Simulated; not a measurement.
Subject: the energy of one spin order of AlFe (CsCl type, Pm-3m) over another. The value is E(A) − E(B), in meV per atom.

A: AlFe (CsCl type, Pm-3m), 2 atoms in the cell; spin state with PBE: net moment 0.7 μB a cell, k-point mesh 16×16×16 on the run's own vectors.
```xyz
2
Lattice="2.8758 0.0000 0.0000 0.0000 2.8758 0.0000 0.0000 0.0000 2.8758" Properties=species:S:1:pos:R:3 pbc="T T T"
Al     0.0000     0.0000     0.0000
Fe     1.4379     1.4379     1.4379
```

B: AlFe (CsCl type, Pm-3m), 2 atoms in the cell; spin state with PBE: run without spin, k-point mesh 16×16×16 on the run's own vectors.
```
AlFe
1.0
    2.87085     0.00000     0.00000
    0.00000     2.87085     0.00000
    0.00000     0.00000     2.87085
Al Fe
1 1
Direct
  0.00000   0.00000   0.00000
  0.50000   0.50000   0.50000
```

Computed with an electronic-structure code (plane waves, PAW), the program's default PAW set, cutoff 420 eV, 500 eV for r2SCAN. The structures are at rest with PBE; other levels are single points on them. Neutral cells; Fermi-Dirac smearing of at most 0.10 eV in the solids, energies taken to zero width. The lattices are those relaxed with PBE, so at other levels the solids can be strained, which adds to the spread. A dispersion term (D3(BJ), or D4 for r2SCAN) was computed beside these levels and is taken off wherever the name lacks it. No zero-point or thermal terms. No search over spin orders was made beyond those shown.

Estimate the value that PBE returns for this input.

-17 meV/atom for A less B, so parallel moments (A) lies lower.

What do the other levels give, and how wide is the spread?


| Functional | value (meV/atom) | less PBE |
|---|---|---|
| r2SCAN | -42 | -25 |

The levels span 25 meV/atom, from r2SCAN (-42) to PBE (-17).

The program is a code for electronic structure.
